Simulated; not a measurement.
SrHfO$_{3}$ (Pm-3m), PBEsol, rigid bands: N_c = 3.75e19 cm⁻³ at 300 K and an electron conductivity mass of 0.500 mₑ.

**Question.** For 1e17 electrons per cm³ at 300 K, place the Fermi level, estimate the Seebeck coefficient of a parabolic band with constant τ, and give mobility and conductivity for τ = 20 fs.

**Answer.** The level lies k_BT ln(N_c/n) = 0.153 eV below the conduction-band minimum. S ≈ −(k_B/e)[ln(N_c/n) + 5/2] = -726 μV/K, against -724 μV/K from the full bands (mean over directions). μ = eτ/m = 70.4 cm²/(V·s) and σ = neμ = 1.13 S/cm. τ is assumed, not computed.

Band transport and this doping are assumed; polarons and phonon drag are left out. Spin-orbit coupling is left out.

Formula and space group known from diffraction (Crystallography Open Database), not checked to be the room-temperature form: SrHfO3 (Pm-3m).
